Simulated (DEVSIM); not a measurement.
# abrupt InP p-n junction

System: abrupt InP p-n junction, at 300 K.

```tsv
layer (left to right)	material	thickness (μm)	Nd (cm⁻³)	Na (cm⁻³)	τn (s)	τp (s)
1	InP	41.0	-	2.4e16	5.5e-9	5.5e-9
2	InP	1.60	1.5e15	-	5.5e-9	5.5e-9
```

Left contact: ohmic. Right contact: ohmic. Voltage is applied to the left contact. Recombination: SRH at mid-gap. Mobility is μmin + (μ − μmin)/(1 + (N/Nref)^α).

This is a model device: material constants are rounded textbook-type values typed into the input, and sizes, dopings and lifetimes were drawn at random. Values at 300 K.

| parameter | InP |
|---|---|
| gap (eV) | 1.344 |
| affinity (eV) | 4.38 |
| permittivity | 12.5 |
| Nc (cm⁻³) | 5.7e17 |
| Nv (cm⁻³) | 1.1e19 |
| μn (cm²/Vs) | 5200 |
| μp (cm²/Vs) | 170 |
| μn,min | 400 |
| μp,min | 10 |
| Nref,n | 3e17 |
| Nref,p | 4.9e17 |
| αn | 0.47 |
| αp | 0.62 |

Simulated with DEVSIM: 1D drift-diffusion, Boltzmann statistics, complete ionisation; no tunnelling, impact ionisation, image-force lowering or self-heating.

Potential step across the device at zero bias: 1.032 V
Largest field in the device at zero bias: 20000 V/cm
Dark forward voltage at 1 A/cm²: 0.902 V
Dark forward voltage at 100 A/cm²: 1.512 V

Dark forward current:

(V (V), J (A/cm²)): (0.05, 2.0e-9); (0.20, 5.8e-8); (0.30, 4.4e-7); (0.45, 9.3e-6); (0.60, 0.00022); (0.70, 0.0024); (0.85, 0.21); (1.00, 6.9); (1.15, 25); (1.25, 42); (1.40, 72); (1.55, 110); (1.65, 140); (1.80, 190)
